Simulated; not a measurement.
Response to strain in TlCl

Base system: TlCl in the CsCl type structure (space group Pm-3m, No. 221).

```yaml
crystal:
  lattice:
    - [3.90007, 0.00000, 0.00000]
    - [0.00000, 3.90007, 0.00000]
    - [0.00000, 0.00000, 3.90007]
  atoms:
    - { symbol: Tl, position: [0.00000, 0.00000, 0.00000] }
    - { symbol: Cl, position: [0.50000, 0.50000, 0.50000] }
```

Cartesian axes are those of the cell as printed.

Strains are applied to the cell and any free atomic positions relax; under biaxial strain the out-of-plane vector relaxes too.

The values are results of PBE, PAW, 420 eV (no spin-orbit coupling), not measurements.

Notes on the quantities. energy relative to the base: free energy F.

```csv
"biaxial strain, plane normal [111], relaxed out of plane (%)",energy relative to the base (meV/atom)
-2.5,2.5
-2.08,?
-1.67,1.2
-1.25,0.7
-0.83,0.3
-0.42,0.1
0,0.0
```

Question: Fit ΔE = Aε² + Bε³ (ε in %) to the rows shown and predict the withheld row.

Answer: Least squares on the printed values gives A = 0.489 and B = 0.036 meV/atom (largest residual 0.0 meV/atom); this predicts 1.8 meV/atom, and the run gives 1.8 meV/atom, in agreement.

No phonon test of stability was made.
